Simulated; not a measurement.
```yaml
crystal:
  lattice:
    - [5.46772, -0.00034, -0.19219]
    - [5.46768, 10.93965, -0.23851]
    - [1.60551, 2.14264, 32.16739]
  atoms:
    - { symbol: Si, position: [0.86373, 0.98102, 0.08142] }
    - { symbol: Si, position: [0.10976, 0.22088, 0.07827] }
    - { symbol: Si, position: [0.35827, 0.47105, 0.07912] }
    - { symbol: Si, position: [0.60640, 0.73255, 0.08166] }
    - { symbol: Si, position: [0.83830, 0.15317, 0.03827] }
    - { symbol: Si, position: [0.37040, 0.30504, 0.04376] }
    - { symbol: Si, position: [0.29336, 0.66930, 0.05492] }
    - { symbol: Si, position: [0.83686, 0.82988, 0.04306] }
    - { symbol: Si, position: [0.37923, 0.96031, 0.16900] }
    - { symbol: Si, position: [0.61472, 0.21252, 0.16277] }
    - { symbol: Si, position: [0.87404, 0.45696, 0.16711] }
    - { symbol: Si, position: [0.11821, 0.71226, 0.16331] }
    - { symbol: Si, position: [0.48117, 0.08968, 0.12282] }
    - { symbol: Si, position: [0.74793, 0.34667, 0.12150] }
    - { symbol: Si, position: [0.98376, 0.58871, 0.12266] }
    - { symbol: Si, position: [0.24178, 0.85311, 0.12488] }
    - { symbol: Si, position: [0.88380, 0.94593, 0.25038] }
    - { symbol: Si, position: [0.12571, 0.19436, 0.25024] }
    - { symbol: Si, position: [0.37922, 0.44613, 0.25022] }
    - { symbol: Si, position: [0.62934, 0.69320, 0.25040] }
    - { symbol: Si, position: [0.99192, 0.08100, 0.20708] }
    - { symbol: Si, position: [0.25647, 0.32541, 0.20834] }
    - { symbol: Si, position: [0.49505, 0.57932, 0.20699] }
    - { symbol: Si, position: [0.76048, 0.82429, 0.20912] }
    - { symbol: Si, position: [0.39941, 0.92747, 0.33562] }
    - { symbol: Si, position: [0.62613, 0.18196, 0.33450] }
    - { symbol: Si, position: [0.89307, 0.42644, 0.33590] }
    - { symbol: Si, position: [0.13307, 0.68182, 0.33462] }
    - { symbol: Si, position: [0.50807, 0.06135, 0.29210] }
    - { symbol: Si, position: [0.75724, 0.31326, 0.29283] }
    - { symbol: Si, position: [0.00763, 0.56092, 0.29306] }
    - { symbol: Si, position: [0.26265, 0.81320, 0.29294] }
    - { symbol: Si, position: [0.91022, 0.92114, 0.41952] }
    - { symbol: Si, position: [0.13120, 0.15882, 0.42069] }
    - { symbol: Si, position: [0.39811, 0.41719, 0.42055] }
    - { symbol: Si, position: [0.64625, 0.65817, 0.41912] }
    - { symbol: Si, position: [0.01480, 0.04949, 0.37403] }
    - { symbol: Si, position: [0.26505, 0.29441, 0.38034] }
    - { symbol: Si, position: [0.51334, 0.54667, 0.37569] }
    - { symbol: Si, position: [0.77615, 0.79597, 0.37993] }
    - { symbol: Si, position: [0.57296, 0.85068, 0.49914] }
    - { symbol: Si, position: [0.49213, 0.19418, 0.49935] }
    - { symbol: Si, position: [0.02270, 0.35271, 0.50361] }
    - { symbol: Si, position: [0.05167, 0.68971, 0.49704] }
    - { symbol: Si, position: [0.52569, 0.03038, 0.46066] }
    - { symbol: Si, position: [0.75991, 0.27973, 0.46492] }
    - { symbol: Si, position: [0.02123, 0.52819, 0.46313] }
    - { symbol: Si, position: [0.29527, 0.78424, 0.46186] }
    - { symbol: Hf, position: [0.48658, 0.15998, 0.58328] }
    - { symbol: Hf, position: [0.11279, 0.50270, 0.57815] }
    - { symbol: Hf, position: [0.70615, 0.85134, 0.57985] }
    - { symbol: Hf, position: [0.08806, 0.97322, 0.62127] }
    - { symbol: Hf, position: [0.76914, 0.33530, 0.61777] }
    - { symbol: Hf, position: [0.46363, 0.65580, 0.62014] }
    - { symbol: O, position: [0.81586, 0.99481, 0.57389] }
    - { symbol: O, position: [0.47123, 0.33543, 0.57670] }
    - { symbol: O, position: [0.18866, 0.63354, 0.54519] }
    - { symbol: O, position: [0.34100, 0.01183, 0.58403] }
    - { symbol: O, position: [0.95397, 0.37805, 0.55669] }
    - { symbol: O, position: [0.72405, 0.66843, 0.57742] }
    - { symbol: O, position: [0.78437, 0.15727, 0.62369] }
    - { symbol: O, position: [0.38667, 0.50891, 0.61960] }
    - { symbol: O, position: [0.07772, 0.79791, 0.61594] }
    - { symbol: O, position: [0.19831, 0.21318, 0.62991] }
    - { symbol: O, position: [0.89282, 0.48298, 0.63049] }
    - { symbol: O, position: [0.52148, 0.81915, 0.63333] }
    - { symbol: Hf, position: [0.36835, 0.13986, 0.68968] }
    - { symbol: Hf, position: [0.93024, 0.48485, 0.69568] }
    - { symbol: Hf, position: [0.67472, 0.82671, 0.69241] }
    - { symbol: Hf, position: [0.02492, 0.98005, 0.73154] }
    - { symbol: Hf, position: [0.57770, 0.32181, 0.73631] }
    - { symbol: Hf, position: [0.27835, 0.63806, 0.73453] }
    - { symbol: O, position: [0.73413, 0.98177, 0.67594] }
    - { symbol: O, position: [0.27300, 0.32100, 0.69708] }
    - { symbol: O, position: [0.97144, 0.64877, 0.69117] }
    - { symbol: O, position: [0.23556, 0.99266, 0.67922] }
    - { symbol: O, position: [0.75456, 0.34742, 0.68332] }
    - { symbol: O, position: [0.50821, 0.63451, 0.68388] }
    - { symbol: O, position: [0.67283, 0.13862, 0.73021] }
    - { symbol: O, position: [0.21697, 0.48292, 0.74618] }
    - { symbol: O, position: [0.98204, 0.81766, 0.73267] }
    - { symbol: O, position: [0.19041, 0.11254, 0.74154] }
    - { symbol: O, position: [0.70877, 0.47927, 0.74813] }
    - { symbol: O, position: [0.45637, 0.82396, 0.74239] }
    - { symbol: Hf, position: [0.23329, 0.12306, 0.80634] }
    - { symbol: Hf, position: [0.94689, 0.44323, 0.80359] }
    - { symbol: Hf, position: [0.51294, 0.80372, 0.80801] }
    - { symbol: Hf, position: [0.86185, 0.95904, 0.84919] }
    - { symbol: Hf, position: [0.58560, 0.27718, 0.84499] }
    - { symbol: Hf, position: [0.14049, 0.63534, 0.84498] }
    - { symbol: O, position: [0.57813, 0.95924, 0.80279] }
    - { symbol: O, position: [0.29334, 0.28306, 0.79346] }
    - { symbol: O, position: [0.84394, 0.63190, 0.80500] }
    - { symbol: O, position: [0.08548, 0.96663, 0.79646] }
    - { symbol: O, position: [0.80855, 0.27036, 0.79224] }
    - { symbol: O, position: [0.33037, 0.66630, 0.79591] }
    - { symbol: O, position: [0.51795, 0.12333, 0.85086] }
    - { symbol: O, position: [0.24490, 0.44781, 0.84318] }
    - { symbol: O, position: [0.80638, 0.79533, 0.85672] }
    - { symbol: O, position: [0.01660, 0.11125, 0.85882] }
    - { symbol: O, position: [0.76335, 0.40978, 0.85316] }
    - { symbol: O, position: [0.28145, 0.80209, 0.85883] }
    - { symbol: Hf, position: [0.08384, 0.10108, 0.92768] }
    - { symbol: Hf, position: [0.76289, 0.42549, 0.91870] }
    - { symbol: Hf, position: [0.44681, 0.74651, 0.91884] }
    - { symbol: Hf, position: [0.72936, 0.90310, 0.95870] }
    - { symbol: Hf, position: [0.39895, 0.26767, 0.95991] }
    - { symbol: Hf, position: [0.09569, 0.58295, 0.94978] }
    - { symbol: O, position: [0.40726, 0.92408, 0.92196] }
    - { symbol: O, position: [0.12124, 0.26116, 0.91757] }
    - { symbol: O, position: [0.82698, 0.59081, 0.90318] }
    - { symbol: O, position: [0.89358, 0.97432, 0.91466] }
    - { symbol: O, position: [0.65056, 0.26236, 0.91007] }
    - { symbol: O, position: [0.34858, 0.59061, 0.90133] }
    - { symbol: O, position: [0.42301, 0.08447, 0.96697] }
    - { symbol: O, position: [0.02192, 0.43172, 0.96380] }
    - { symbol: O, position: [0.72042, 0.72921, 0.96480] }
    - { symbol: O, position: [0.85724, 0.14206, 0.98472] }
    - { symbol: O, position: [0.48568, 0.43241, 0.96254] }
    - { symbol: O, position: [0.15827, 0.74720, 0.95737] }
```

The first 48 atoms are the substrate (Si), the rest the film (HfO2, cut from the tetragonal phase).

The numbers are results of PBE (plane waves to 420 eV, PAW), not measurements. No spin–orbit coupling; PBE gaps are too small against experiment. Its k-point mesh 5×2×1, Fermi–Dirac width 0.05 eV.

Task: Describe the bonding at the interfaces, and give the outcome of a spin-polarised check and the slope of the mean potential in the substrate.

Result: A periodic stack without vacuum, tetragonal HfO2 (1 0 0) on silicon (0 0 1) (film strained to the substrate, started from cuts of the bulks and a machine-learned relaxation): substrate slab Si48, film Hf24O48, surface cells [[0, -1], [4, 1]] and [[0, -1], [3, -1]], film strained by +1.2 and +3.9 %, outermost planes Si/Si and HfO/HfO as cut, which need not be the usual terminations and can put a slab off its formula.
On relaxation the film has left the tetragonal structure: its Hf planes, evenly spaced in the tetragonal bulk along this direction, have drawn together in pairs.
The interface area is 59.9 Å² and the period is 32.21 Å. The gaps between the outermost planes at the two interfaces is 1.34 and 1.72 Å and the Hf–Si contacts across the interfaces within 1.22 times the sum of covalent radii is 8, mean 3.04 Å. The O–Si contacts across the interfaces within 1.22 times the sum of covalent radii comes out as 3, mean 1.74 Å. The spin-polarised check at this geometry is falls back to no moment and the slope of the mean potential energy in the substrate is +2.5 MV/cm × e.
